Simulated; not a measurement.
A geometry from early in the relaxation of S on the 1x1 (0001) surface of hcp Ru, one in a 1x1 cell, started at the site 'hollow Ru-Ru-Ru over Ru at depth 2.1 Å'.

```xyz
5
Lattice="2.7214 0.0000 0.0000 -1.3607 2.3568 0.0000 0.0000 0.0000 25.5000" Properties=species:S:1:pos:R:3 pbc="T T T"
Ru     1.3607     0.7856     9.5965
Ru     0.0000     1.5712    11.6704
Ru     1.3607     0.7856    13.8426
Ru     0.0000     1.5712    16.0245
S      1.3607     0.7856    17.8891
```

Set-up: 5 atoms, 6.3 Å thick at the start under the adsorbate (thin: gaps and levels are the slab's own); mesh 12x12x1; 0.1 eV smearing; dipole correction on; one frame; symmetry of the start imposed; no spin, no spin-orbit, no U, no dispersion correction.

Which of the free atoms feel forces over three tenths of the largest in PBE, and what are they? Held atoms (counted from 1): 1, 2.



```csv
atom,Fx (eV/Å),Fy,Fz
Ru4,0.00,0.00,1.16
S5,0.00,0.00,-1.04
```
